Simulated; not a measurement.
A computed series for AlN: response to strain

Start from AlN in the zinc blende structure (space group F-43m, No. 216; a = 4.378 Å). Axes: x, y, z lie along the cube axes.

Strains are applied to the cell and any free atomic positions relax; under biaxial strain the out-of-plane vector relaxes too.

Method: Kohn–Sham DFT with the PBEsol functional, run with PAW and 420 eV plane waves, no spin-orbit coupling.

Candidates:
(a) biaxial strain −2.00 %, plane normal [001], relaxed out of plane
(b) biaxial strain −1.50 %, plane normal [001], relaxed out of plane
(c) biaxial strain +2.50 %, plane normal [001], relaxed out of plane

Notes on the quantities. energy relative to the base: free energy F.

Order them by energy relative to the base, lowest first.

(b) biaxial strain −1.50 %, plane normal [001], relaxed out of plane (+4.2 meV/atom), (a) biaxial strain −2.00 %, plane normal [001], relaxed out of plane (+7.5 meV/atom), (c) biaxial strain +2.50 %, plane normal [001], relaxed out of plane (+10 meV/atom)

Whether these cells are dynamically stable was not tested. This is not the structure that AlN has at room temperature and ambient pressure.
